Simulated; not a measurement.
The parent structure is CsPbBr₃ in the cubic perovskite structure (space group Pm-3m, No. 221; a = 6.0028 Å). Axes: x, y, z lie along the cube axes.

The change: uniaxial stress, 1 GPa tension along x, with the cell and atoms free to relax against it.

All numbers come from DFT with PBE, PAW potentials and a 420 eV plane-wave cutoff, no SOC, earlier PAW set.

Problem. Give the band edges at the high-symmetry points of the new zone, measured from its valence-band maximum.

Solution. 
```tsv
point	valence edge (eV)	conduction edge (eV)
Γ	-1.52	3.37
X	-1.10	2.75
M	-0.47	2.31
Z	-1.24	2.68
R	-0.61	2.23
A	0.00	1.73
```

The gap is 1.73 eV, direct at A.

With Pb present, leaving out spin-orbit coupling can change the band edges. Load acts through the strain it causes; cell and atoms are relaxed under it. Stability under load was not tested beyond the relaxation. Many cubic perovskites are stable only at high temperature; tilts and polar distortions were not tested. This is not the structure that CsPbBr3 has at room temperature and ambient pressure. Labels are those of the standard path for the cell's own space group.
